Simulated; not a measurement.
Results of r²SCAN (plane waves, PAW) for antifluorite K2S.

Settings: plane-wave cutoff 600 eV, 8×8×8 k mesh, scalar-relativistic PAW data made under PBE.

The cell has the measured lattice: a = b = c = 7.391 Å, α = β = γ = 90.00°.

What does this level give for the Young modulus, Poisson ratio, elastic constant C44, elastic constant C12 and elastic constant C11?


Young modulus: 25.5 GPa
Poisson ratio: 0.295
elastic constant C44: 9.01 GPa
elastic constant C12: 13.2 GPa
elastic constant C11: 35.7 GPa

Note: the cell isn't this level's own, so it is under some stress, which shifts stiffness and frequencies.

Elastic constants are with the ions relaxed.

It cost roughly 4 core-minutes of CPU time.

The program is a code for electronic structure.
